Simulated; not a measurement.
The parent structure is KNbO$_{3}$ in the cubic perovskite structure (space group Pm-3m, No. 221; a = 3.996 Å). Axes: x, y, z lie along the cube axes.

All numbers come from r2SCAN/PAW, no spin-orbit coupling, earlier PAW set.

For the base:

The pressure is 0.1 kbar.

One thing is altered: tensile biaxial strain of 1.98 % in the plane normal to [001], as in epitaxy on a mismatched substrate; the out-of-plane cell vector and the atoms relax.

What does the calculation give for the out-of-plane strain after the change?

The out-of-plane strain comes out as -0.71 %.

How does this affect the pressure?

The pressure (mean of the normal stresses, compression positive) falls by 55.9 kbar (0.1 kbar → -55.8 kbar).

Stability against distortions was not tested. Many cubic perovskites are stable only at high temperature; tilts and polar distortions were not tested. This is not the structure that KNbO3 has at room temperature and ambient pressure.
